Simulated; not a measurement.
A structure of fluorite-type CoSi2 (0 0 1) on silicon (0 0 1), Sb on 1 of 2 substrate sites at each interface (film strained to the substrate, faces as cut) off equilibrium:

```yaml
crystal:
  lattice:
    - [7.73575, 0.00000, 0.07019]
    - [0.00000, 3.86787, 0.00616]
    - [-2.63257, 0.05329, 28.28172]
  atoms:
    - { symbol: Si, position: [0.58311, 0.09024, 0.07318] }
    - { symbol: Si, position: [0.04030, 0.08775, 0.07345] }
    - { symbol: Sb, position: [0.29561, 0.16370, 0.02089] }
    - { symbol: Si, position: [0.79528, 0.15158, 0.01572] }
    - { symbol: Si, position: [0.83760, 0.56621, 0.17055] }
    - { symbol: Si, position: [0.33754, 0.56862, 0.16808] }
    - { symbol: Si, position: [0.57866, 0.58496, 0.12051] }
    - { symbol: Si, position: [0.06797, 0.58262, 0.12084] }
    - { symbol: Si, position: [0.61559, 0.05667, 0.26639] }
    - { symbol: Si, position: [0.11725, 0.05643, 0.26641] }
    - { symbol: Si, position: [0.35160, 0.06376, 0.21716] }
    - { symbol: Si, position: [0.85189, 0.06208, 0.21882] }
    - { symbol: Si, position: [0.89579, 0.55389, 0.36356] }
    - { symbol: Si, position: [0.39604, 0.55385, 0.36295] }
    - { symbol: Si, position: [0.63077, 0.55453, 0.31479] }
    - { symbol: Si, position: [0.13142, 0.55422, 0.31485] }
    - { symbol: Si, position: [0.67242, 0.05849, 0.46058] }
    - { symbol: Si, position: [0.17834, 0.05882, 0.45991] }
    - { symbol: Si, position: [0.41081, 0.05391, 0.41092] }
    - { symbol: Si, position: [0.91023, 0.05394, 0.41227] }
    - { symbol: Sb, position: [0.95920, 0.47238, 0.56254] }
    - { symbol: Si, position: [0.45433, 0.56878, 0.55938] }
    - { symbol: Si, position: [0.67702, 0.55810, 0.50910] }
    - { symbol: Si, position: [0.20387, 0.55912, 0.50775] }
    - { symbol: Co, position: [0.73221, 0.69226, 0.78312] }
    - { symbol: Co, position: [0.24240, 0.69714, 0.78441] }
    - { symbol: Co, position: [0.96150, 0.22474, 0.69292] }
    - { symbol: Co, position: [0.45772, 0.19708, 0.68615] }
    - { symbol: Co, position: [0.79188, 0.66170, 0.97141] }
    - { symbol: Co, position: [0.28914, 0.66719, 0.96353] }
    - { symbol: Co, position: [0.00941, 0.18258, 0.87508] }
    - { symbol: Co, position: [0.51912, 0.18164, 0.87574] }
    - { symbol: Si, position: [0.47427, 0.69028, 0.73828] }
    - { symbol: Si, position: [0.97664, 0.70121, 0.74158] }
    - { symbol: Si, position: [0.71997, 0.19584, 0.73844] }
    - { symbol: Si, position: [0.22807, 0.19792, 0.73882] }
    - { symbol: Si, position: [0.70142, 0.11473, 0.64886] }
    - { symbol: Si, position: [0.19547, 0.11469, 0.64881] }
    - { symbol: Si, position: [0.45272, 0.69218, 0.64096] }
    - { symbol: Si, position: [0.94804, 0.71250, 0.65011] }
    - { symbol: Si, position: [0.53410, 0.67502, 0.92592] }
    - { symbol: Si, position: [0.02343, 0.67374, 0.92613] }
    - { symbol: Si, position: [0.78041, 0.16694, 0.92548] }
    - { symbol: Si, position: [0.27792, 0.17255, 0.91914] }
    - { symbol: Si, position: [0.74985, 0.18787, 0.83102] }
    - { symbol: Si, position: [0.25335, 0.19218, 0.83140] }
    - { symbol: Si, position: [0.50370, 0.68728, 0.83184] }
    - { symbol: Si, position: [0.99880, 0.68610, 0.83134] }
```

All values below come from PBE (plane waves to 420 eV, PAW). Scalar-relativistic, without spin–orbit coupling; the runs are not spin-polarised. Its k-point mesh 4×7×1, Fermi–Dirac width 0.05 eV.

### Question
What forces act on the atoms (eV/Å, in the order given), and what is the pressure?

### Answer
| atom | Fx | Fy | Fz |
|---|---|---|---|
| Si1 | 0.196 | 0.115 | -0.421 |
| Si2 | -0.209 | 0.123 | -0.481 |
| Sb3 | 0.019 | -0.102 | 0.225 |
| Si4 | -0.049 | 0.142 | 0.758 |
| Si5 | 0.031 | 0.104 | 0.094 |
| Si6 | 0.022 | 0.043 | 0.000 |
| Si7 | -0.082 | -0.004 | 0.179 |
| Si8 | 0.064 | 0.006 | 0.183 |
| Si9 | -0.029 | 0.037 | 0.007 |
| Si10 | 0.033 | 0.042 | 0.001 |
| Si11 | 0.005 | 0.064 | -0.043 |
| Si12 | 0.017 | 0.045 | -0.078 |
| Si13 | -0.010 | 0.034 | -0.011 |
| Si14 | -0.008 | 0.055 | -0.019 |
| Si15 | 0.038 | 0.050 | -0.009 |
| Si16 | -0.024 | 0.051 | 0.001 |
| Si17 | 0.024 | -0.024 | -0.050 |
| Si18 | -0.088 | -0.012 | -0.129 |
| Si19 | 0.016 | -0.015 | 0.054 |
| Si20 | 0.000 | 0.081 | 0.016 |
| Sb21 | 0.006 | -0.210 | 0.479 |
| Si22 | 0.008 | -0.037 | -0.003 |
| Si23 | -0.013 | 0.186 | -0.110 |
| Si24 | 0.058 | 0.208 | 0.050 |
| Co25 | 0.273 | -0.072 | 0.418 |
| Co26 | -0.165 | -0.166 | 0.281 |
| Co27 | 0.018 | -0.725 | 0.147 |
| Co28 | 0.091 | -0.342 | 0.878 |
| Co29 | -0.047 | -0.262 | -0.308 |
| Co30 | -0.033 | 0.025 | 0.165 |
| Co31 | 0.128 | -0.025 | 0.692 |
| Co32 | 0.035 | 0.034 | 0.753 |
| Si33 | -0.159 | -0.037 | -0.251 |
| Si34 | -0.074 | 0.181 | -0.064 |
| Si35 | 0.001 | -0.015 | -0.066 |
| Si36 | 0.118 | 0.057 | -0.112 |
| Si37 | 0.004 | 0.830 | -0.402 |
| Si38 | -0.111 | 0.593 | -0.393 |
| Si39 | -0.086 | -0.453 | -0.076 |
| Si40 | 0.020 | -0.376 | -0.529 |
| Si41 | 0.158 | 0.085 | -0.280 |
| Si42 | -0.182 | 0.111 | -0.398 |
| Si43 | 0.004 | -0.086 | -0.230 |
| Si44 | -0.017 | -0.202 | 0.314 |
| Si45 | 0.002 | 0.066 | -0.457 |
| Si46 | -0.081 | 0.013 | -0.432 |
| Si47 | -0.008 | -0.137 | -0.172 |
| Si48 | 0.088 | -0.075 | -0.172 |

Pressure: -0.98 GPa.
